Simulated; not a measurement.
## A computed series for ScCuO2: response to strain

The parent structure is ScCuO₂ (space group P6_3/mmc, No. 194; a = 3.203 Å, c = 11.284 Å).

Strains are applied to the cell and any free atomic positions relax.

Calculations: unnamed code, PBEsol, PAW, cutoff 420 eV, no spin-orbit coupling.

Notes on the quantities. energy relative to the base: free energy F; pressure: mean of the normal stresses, compression positive.

```tsv
variant	energy relative to the base	width of the top valence band	pressure	volume per atom	band gap
base	0 meV/atom	0.60 eV	0.00 GPa	12.53 Å³	2.33 eV
isotropic strain +0.75 %	…	…	…	12.82 Å³	2.33 eV
isotropic strain +1.50 %	+12 meV/atom	0.56 eV	-6.35 GPa	13.10 Å³	2.33 eV
isotropic strain +2.25 %	+26 meV/atom	0.54 eV	-9.04 GPa	13.40 Å³	2.32 eV
isotropic strain +3.00 %	+45 meV/atom	0.53 eV	-11.45 GPa	13.69 Å³	2.29 eV
```

### Question
Complete the table.

### Answer

- isotropic strain +0.75 %, energy relative to the base: +3.0 meV/atom
- isotropic strain +0.75 %, width of the top valence band: 0.58 eV
- isotropic strain +0.75 %, pressure: -3.35 GPa

No phonon test of stability was made. No Hubbard U is applied. The final runs are not spin-polarised.
